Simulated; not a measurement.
**Cr3Ru: response to strain**

Take Cr3Ru in the A15 (Cr3Si type) structure (space group Pm-3n, No. 223; a = 4.5720 Å; non-magnetic; a cell from a computed database, its experimental status unchecked) as the base. Axes: x, y, z lie along the cube axes.

Strains are applied to the cell and any free atomic positions relax.

Method: plane-wave PAW DFT at the PBEsol level (unnamed code 420 eV), no spin-orbit coupling.

Notes on the quantities. energy relative to the base: free energy F; pressure: mean of the normal stresses, compression positive.

```json
[
 {"variant": "base", "space group": "Pm-3n (No. 223)", "energy relative to the base": "0 meV/atom", "pressure": "0.0 GPa", "shortest interatomic distance": "2.286 Å"},
 {"variant": "uniaxial strain ε_zz = −3.07 %", "space group": "P4_2/mmc (No. 131)", "energy relative to the base": "+18 meV/atom", "pressure": "9.9 GPa", "shortest interatomic distance": "2.216 Å"},
 {"variant": "uniaxial strain ε_zz = −1.16 %", "space group": "P4_2/mmc (No. 131)", "energy relative to the base": "+2.4 meV/atom", "pressure": "3.5 GPa", "shortest interatomic distance": "2.259 Å"},
 {"variant": "tensor shear ε_xz = +0.62 %", "space group": "Cccm (No. 66)", "energy relative to the base": "+0.6 meV/atom", "pressure": "0.0 GPa", "shortest interatomic distance": "2.286 Å"}
]
```

Without a gap, meshes like the base's 10×10×10 leave anisotropic stresses uncertain by several tenths of a GPa, and small strain energies with them. Stability against distortions was not tested. Starting moments died away, wholly or in part, for the base; another magnetic solution may exist. All final runs are without spin polarisation.
